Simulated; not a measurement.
Base system: PbF₂ in the fluorite structure (space group Fm-3m, No. 225; a = 5.899 Å).

One thing is altered: an isotropic linear strain of +1.57 %; the atoms relax in the strained cell.

Levels (PAW): PBEsol (420 eV, without spin-orbit coupling); PBEsol+SOC (420 eV, noncollinear with spin-orbit coupling).

The geometry is relaxed with PBEsol.

- PBEsol band gap = 4.31 eV
- PBEsol gap character = indirect, W → X
- PBEsol pressure = -3.19 GPa
- PBEsol smallest direct gap = 4.46 eV

What does PBEsol+SOC give at this geometry for the band gap, gap character, pressure and smallest direct gap?

The band gap shrinks by 0.376 eV (4.31 eV → 3.94 eV); the gap character is still indirect, W → X; the pressure falls by 0.10 GPa, from -3.19 GPa to -3.29 GPa; the smallest direct gap shrinks by 0.38 eV, from 4.46 eV to 4.08 eV.

Single points use the geometry relaxed with PBEsol. The spin-orbit shifts are approximate. With Pb present, leaving out spin-orbit coupling can change the band edges. No phonon test of stability was made.
